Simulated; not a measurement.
System: antifluorite K2O. Method: PBE-D4 (plane waves, PAW).

Numerical settings: plane-wave cutoff 520 eV, 10×10×10 k mesh, Fermi–Dirac smearing 0.01 eV, scalar-relativistic PAW data made under PBE.

Properties against volume:

| V (Å³/atom) | P (GPa) | direct gap at Γ (eV) | smallest gap on the k mesh (eV) |
|---|---|---|---|
| 20.839 | 2.00 | 2.570 | 2.010 |
| 21.283 | 1.26 | 2.463 | 1.935 |
| 21.726 | 0.60 | 2.361 | 1.863 |
| 22.169 | 0.00 | 2.264 | 1.794 |
| 22.613 | -0.53 | 2.171 | 1.728 |
| 23.056 | -1.01 | 2.083 | 1.665 |
| 23.499 | -1.44 | 1.999 | 1.604 |

The fundamental gap (1.79 eV at the equilibrium volume, with added k points) lies elsewhere than Γ–Γ.
